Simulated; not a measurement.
Base system: BN in the h-BN type structure (space group P6_3/mmc, No. 194; a = 2.500 Å, c = 6.412 Å).

Computed with plane-wave PAW DFT at the PBEsol-D3(BJ) level (unnamed code 420 eV), without spin-orbit coupling.

One change was made to it. Results:

The band gap goes from 4.08 eV to zero; the volume per atom goes up by 5.04 Å³, from 8.68 Å³ to 13.72 Å³; the c/a ratio falls by 0.565 to 1.999.

Q: Which change produced these results?
(A) B → As
(B) B → P
(C) N → C

A: B, B → P. For comparison, the band gap in the other runs: N → C gives zero; B → As gives zero.

A substituted structure can be a hypothetical phase: it was relaxed in the symmetry of its start and not tested for stability. A zero or small gap at this level can be the functional's error rather than a property of the material.
